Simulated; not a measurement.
Terminations of the (110) surface of germanium, measured from the surface 'H on every dangling bond'. Atoms come from or go to: Cl: ½ Cl2(g), Ga: alpha gallium, Ge: germanium, H: ½ H2(g), P: black phosphorus, Sb: rhombohedral Sb, Si: silicon, Sn: beta tin. ΔE is the energy of forming the row's surface from that one (negative: more stable at these reservoirs); the vacuum level's shift is aligned on the shared bottom. No zero-point or thermal terms. These are constructed structures in small cells; real faces may alloy, dewet or reconstruct in larger ones, and not all known structures of the face are among them. Slabs of seven atomic layers, two atoms in each, plus any caps, Fermi-Dirac smearing of 0.025 eV. Bottom of the slabs: built like the top, H on every dangling bond, free. Relaxed from the named starts with such symmetry as they have (it keeps the top atoms level in the row without caps that has Si on the surface atoms and those under them, so buckling could lower that energy), on meshes of like density; energies extrapolated to zero smearing; no spin-orbit coupling, no U. Spin-polarised runs, if any, are marked in brackets, and their order is one that fits the cell; the others ran without spin. Where a second, spin-polarised start was run, the lower counts. A dash marks a value that is undefined for that row (no clear gap, or no work function of a gapped slab) or was not read reliably on its mesh.

Computed with PBE (plane waves to 420 eV, PAW).

```
surface                                                                                        atoms added per 1x1  ΔE per 1x1 (eV)  shift of the vacuum level (eV)  work function (eV)
---------------------------------------------------------------------------------------------  -------------------  ---------------  ------------------------------  ------------------
Si on the surface atoms and those under them, H on every dangling bond                                -4 Ge, +4 Si                ?                            0.01                   –
P on one of 2 surface atoms (three bonds, no cap there), H on every dangling bond elsewhere      -1 Ge, -1 H, +1 P                ?                            0.37                   –
Sn on one of 2 surface atoms, H on every dangling bond                                                -1 Ge, +1 Sn             0.34                            0.04                   –
Sn on one of 2 atoms of the third shell, H on every dangling bond                                     -1 Ge, +1 Sn             0.22                           -0.01                   –
Cl on a one-bond Ge at depth 0.0 Å, H on the other 1 dangling bonds                                    +1 Cl, -1 H                ?                            1.17                   –
Ga on one of 2 surface atoms (three bonds, no cap there), H on every dangling bond elsewhere    +1 Ga, -1 Ge, -1 H             0.28                           -0.23                   –
Si on one of 2 atoms of the third shell, no caps (like top atoms buckled by 0.8 Å)              -1 Ge, -2 H, +1 Si             1.00                            0.21                4.57
Sb on one of 2 atoms under the surface, H on every dangling bond [spin start, no net moment]          -1 Ge, +1 Sb             1.13                           -0.60                3.21
Si on the surface atoms and those under them, no caps                                           -4 Ge, -2 H, +4 Si             1.73                            0.38                   –
Si on one of 2 surface atoms, no caps                                                           -1 Ge, -2 H, +1 Si                ?                            0.31                4.72
Si on one of 2 atoms under the surface, no caps (like top atoms buckled by 0.8 Å)               -1 Ge, -2 H, +1 Si             0.99                            0.24                4.57
Ga on one of 2 atoms of the third shell, H on every dangling bond [spin start, no net moment]         +1 Ga, -1 Ge             0.36                            0.34                5.03
```

Some entries are withheld; supply them.


- Si on the surface atoms and those under them, H on every dangling bond, ΔE per 1x1 (eV): -0.11
- P on one of 2 surface atoms (three bonds, no cap there), H on every dangling bond elsewhere, ΔE per 1x1 (eV): -0.01
- Cl on a one-bond Ge at depth 0.0 Å, H on the other 1 dangling bonds, ΔE per 1x1 (eV): -1.45
- Si on one of 2 surface atoms, no caps, ΔE per 1x1 (eV): 1.22
